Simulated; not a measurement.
Here is the system:

```xyz
2
Lattice="2.7031 0.0000 0.0000 -1.3516 2.3410 0.0000 0.0000 0.0000 4.2613" Properties=species:S:1:pos:R:3 pbc="T T T"
Ru     0.0000     1.5606     1.0653
Ru     1.3516     0.7803     3.1960
```

Calculation: PBEsol, DFPT electron-phonon coupling, linearised Boltzmann equation (plane waves, PAW, scalar-relativistic). Condition of this run: hydrostatic pressure -4 GPa (the target of the relaxation). Cell: relaxed with this functional, without spin-orbit coupling, then loaded as said.

Question: Predict λ, the logarithmic mean phonon energy and the superconducting Tc for μ* = 0.10 referred to 25 meV.

Answer: λ = 0.45, ħω_log = 24 meV, Tc 2.1 K from the anisotropic Eliashberg equations. μ* is a chosen number, and Tc is 3.1 K at 0.08 and below 1 K at 0.16.

A metal at this level (no band gap). The phonons are harmonic. Spin-orbit coupling is left out. Spin fluctuations, which work against superconductivity with these elements, are left out. For metals of groups 4 to 10, Tc at these values of μ* can lie well above the measured one. At a coupling this weak a few per cent in λ move Tc by tens of per cent. Halving the electron mesh (36x36x20) moves the coupling by up to 2 %, Tc by up to 3 %. Smearing 0.20 eV; phonons on a 6x6x3 q mesh, which this run doesn't test.
